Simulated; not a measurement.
The parent structure is CuI in the zinc blende structure (space group F-43m, No. 216; a = 5.939 Å).

Modification: a hydrostatic pressure of 9 GPa.

Levels (PAW): PBEsol (420 eV, no spin-orbit coupling); r2SCAN (500 eV, no SOC); HSE06 (420 eV, spin-orbit coupling left out).

One geometry, relaxed with PBEsol, under each level:

Notes on the quantities. hole mass: degenerate bands, along [100].

```tsv
level	band gap	lowest conduction level above the VBM at special points	electron mass	hole mass	pressure
PBEsol	1.58 eV	Γ 1.58 eV; X 2.18 eV; L 2.21 eV; K 2.74 eV	0.15 mₑ (at Γ)	0.20, 0.49, 0.49 mₑ (at Γ)	9.00 GPa
r2SCAN	2.25 eV	Γ 2.25 eV; X 2.53 eV; L 2.71 eV; K 3.11 eV	0.18 mₑ (at Γ)	0.27, 0.49, 0.49 mₑ (at Γ)	11.73 GPa
HSE06	3.10 eV	Γ 3.10 eV; X 3.32 eV; L 3.63 eV	–	–	–
```

Single points use the geometry relaxed with PBEsol. Their cutoffs differ, which shifts pressures a little. Spin-orbit coupling, missing from the scalar runs, can matter with I. Load acts through the strain it causes; cell and atoms are relaxed under it. Masses are band curvatures over ±0.01 Å⁻¹ around the edge. No phonon test of stability was made. Tetrahedral semiconductors of this kind turn to denser phases somewhere between about 1 and 50 GPa; those were not computed, so compressed cells here can lie past the real transition. The final runs are not spin-polarised.
